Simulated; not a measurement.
Consider a (11-20) superlattice of 2 layers of GaAs and 8 of AlAs (both in the wurtzite type), in-plane lattice that of GaAs; the cell holds Ga4As20Al16 (GaAs and AlAs held in this type, which need not be the stable form).

These are PBE (plane waves to 420 eV, PAW) values and carry that method's errors. No spin–orbit coupling; PBE gaps are too small against experiment. Its k-point mesh 5×5×2, Fermi–Dirac width 0.01 eV.

Problem. Predict its period and gap.

Solution. 
| Property | Value |
|---|---|
| period | 20.19 Å |
| in-plane lattice vector | 7.013 Å |
| strain of bulk AlAs held on this lattice, in plane and along the normal | +0.19 and +0.47 %, then -0.17 % |
| PBE gap of the superlattice over the mesh and listed points off it | 1.35 eV |
